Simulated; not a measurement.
F on the 1x1 (110) surface of rutile TiO2 (cut with top plane O), one in a 2x1 cell, energies for each (38.9 Å²). Energies are against ½ F2(g), without zero-point or thermal terms; each row is named by its start.

Host crystal: rutile TiO2, with a band gap (PBE, scalar-relativistic without spin-orbit coupling).

All values below come from PBE (plane waves to 420 eV, PAW).

Model: 49-atom slab, 12.7 Å thick at the start under the adsorbate, 4x3x1 mesh, Fermi-Dirac 0.01 eV, dipole correction, 24 atoms held, the rest relaxed; each run with such symmetry as its start has, which keeps F from moving sideways in the first two rows and holds it in a mirror plane in the third, so none of the three need be a minimum; spin-polarised, no spin-orbit, no U, no dispersion correction.

A negative adsorption energy means that the adsorbate is more stable on the surface than in its reference. The Ti in the second row is the six-coordinate one between bridging O atoms. No start sits directly over the open five-coordinate Ti, where F is expected to bind best, so the lowest energy here need not be that of the most stable site. Starts that drift may end in the same place. Heights count from the host atoms within 0.3 Å of the top one.

```csv
starting site,E_ads (eV),height (Å),nearest host atom (Å),bonded to,change of the vacuum step (eV),lateral drift (Å),moment (μB)
top O (a long and weak O-F contact),0.70,1.99,O 1.99,none within normal bond length,1.61,0.0,1.0
over Ti at depth 1.1 Å,0.86,1.22,Ti 2.02,Ti,0.77,0.0,1.0
over O at depth 1.2 Å,-0.06,0.27,O 2.04,2 Ti,0.67,0.8,1.0
```
